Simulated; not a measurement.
Base system: SnTe in the rock salt structure (space group Fm-3m, No. 225; a = 6.370 Å). Axes: x, y, z lie along the cube axes.

Calculations: r2SCAN (PAW; 500 eV plane waves; no SOC).

Base values:

* **Pressure**: 0.0 kbar
* **Shortest interatomic distance**: 6.018 bohr

One thing is altered: the cell is compressed by 0.85 % along y with no lateral relaxation, atoms relaxed at fixed cell.

Question: What does the calculation give for the energy relative to the base after the change?

Answer: The energy grows by 1.0 meV/atom.

Question: How does this affect the pressure?

Answer: The pressure (mean of the normal stresses, compression positive) goes from zero to 3.9 kbar.

The cells carry an imposed strain or load. Whether these cells are dynamically stable was not tested.
